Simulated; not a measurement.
## Stackings of TiSe2 on GaS

Shifts are of the upper layer in fractions of its own cell; each row is held in its registry by symmetry or ends near it. The vacuum step is the top level less the bottom one. Sheets (TiSe2 octahedral (1T); layers strained to one cell).

Calculation: PBE+D3(BJ) (plane waves to 420 eV, PAW). Spin–orbit coupling is left out; the runs are not spin-polarised. A dipole correction is on.

| registry and contact | space group | spacing (Å) | energy over the lowest (meV/Å²) | vacuum step (eV) |
|---|---|---|---|---|
| antiparallel, no shift; facing atoms over hollows or bridges | P3m1 | 3.00 | 0.6 | +0.17 |
| antiparallel, shifted by (1/3,2/3); facing Se atop S | P3m1 | 3.58 | 7.8 | +0.22 |
| antiparallel, shifted by (2/3,1/3); facing atoms over hollows or bridges | P3m1 | 3.05 | 1.6 | +0.04 |
| parallel, no shift; facing Se atop S | P3m1 | 3.58 | 7.8 | +0.21 |
| parallel, shifted by (1/3,2/3); facing atoms over hollows or bridges | P3m1 | 2.93 | 0.0 | +0.18 |
| parallel, shifted by (2/3,1/3); facing atoms over hollows or bridges | P3m1 | 3.08 | 2.0 | +0.08 |
